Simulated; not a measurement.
This concerns the formation energy of SiC (rock salt, Fm-3m) from the elements. Reaction: C (graphite) + Si (diamond) → SiC (rock salt). The sign is products less reactants. The value is per atom of the solid.

SiC (rock salt, Fm-3m), 2 atoms in the cell; this is a structure built by hand that this text hasn't matched to a measured one, k-point mesh 14×14×14 on the run's own vectors.
```yaml
crystal:
  lattice:
    - [0.00000, 2.00832, 2.00832]
    - [2.00832, 0.00000, 2.00832]
    - [2.00832, 2.00832, 0.00000]
  atoms:
    - { symbol: C, position: [0.00000, 0.00000, 0.00000] }
    - { symbol: Si, position: [0.50000, 0.50000, 0.50000] }
```

C (graphite, P6₃/mmc), 4 atoms in the cell, k-point mesh 18×18×6 on the run's own vectors. Conventional cell: a = b = 2.4650 Å, c = 6.7419 Å, α = β = 90.00°, γ = 120.00°.

Si (diamond, Fd-3m), 2 atoms in the cell, k-point mesh 10×10×10 on the run's own vectors. Conventional cell: a = 5.4214 Å, b = 5.4214 Å, c = 5.4214 Å, α = 90.00°, β = 90.00°, γ = 90.00°.

All numbers come from an electronic-structure code, plane waves with PAW, the program's default PAW set, cutoff 420 eV, 500 eV for r2SCAN. The structures are at rest with PBE+D3(BJ); other levels are single points on them. Neutral cells; Fermi-Dirac smearing of at most 0.05 eV in the solids, energies taken to zero width. The lattices are those relaxed with PBE+D3(BJ), so at other levels the solids can be strained, which adds to the spread. A dispersion term (D3(BJ), or D4 for r2SCAN) was computed beside these levels and is taken off wherever the name lacks it. No zero-point or thermal terms.

Q: What value does PBE+D3(BJ) give?

A: 0.38 eV/atom, for C (graphite) + Si (diamond) → SiC (rock salt).

Q: What do the other levels give, and how wide is the spread?

A: 
```
Functional  value (eV/atom)  less PBE+D3(BJ)
----------  ---------------  ---------------
r2SCAN                 0.52             0.14
r2SCAN+D4              0.47             0.09
```

The levels span 0.14 eV/atom, from PBE+D3(BJ) (0.38) to r2SCAN (0.52).
